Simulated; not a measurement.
Consider TaN in the rock salt structure (space group Fm-3m, No. 225).

```yaml
crystal:
  lattice:
    - [0.00000, 2.20852, 2.20852]
    - [2.20852, 0.00000, 2.20852]
    - [2.20852, 2.20852, 0.00000]
  atoms:
    - { symbol: N, position: [0.00000, 0.00000, 0.00000] }
    - { symbol: Ta, position: [0.50000, 0.50000, 0.50000] }
```

The other end (x = 1) is NbN in the rock salt structure (space group Fm-3m, No. 225): 10.80 Å³/atom, gap zero.

Computed with PBE (plane waves to 420 eV, PAW, no spin-orbit coupling).

Base values:

```
Quantity  Value
--------  -----
Band gap   zero
```

Modification: Nb replaces 33.3 % of the Ta, ordered in a cell of 6 atoms (starting symmetry Immm) and fully relaxed.

Starting cell:

```yaml
crystal:
  lattice:
    - [0.00000, -2.20923, -2.20923]
    - [-4.41845, 0.00000, 0.00000]
    - [2.20923, 4.41845, -2.20923]
  atoms:
    - { symbol: N, position: [0.00000, 0.00000, 0.00000] }
    - { symbol: N, position: [0.33333, 0.33333, 0.66667] }
    - { symbol: N, position: [0.66667, 0.66667, 0.33333] }
    - { symbol: Ta, position: [0.00000, 0.50000, 0.00000] }
    - { symbol: Nb, position: [0.33333, 0.83333, 0.66667] }
    - { symbol: Ta, position: [0.66667, 0.16667, 0.33333] }
```

Problem. Estimate the effect on the mixing energy and band gap.

Solution. The mixing energy is -0.01 eV/atom (to 0.01 eV only: unlike meshes or grids); the band gap remains zero.

Each cell is one ordered arrangement of few atoms, which overstates ordering effects compared with a random alloy. Whether these cells are dynamically stable was not tested. The final runs are not spin-polarised. This is not the structure that TaN has at room temperature and ambient pressure.

The program is a code for electronic structure.
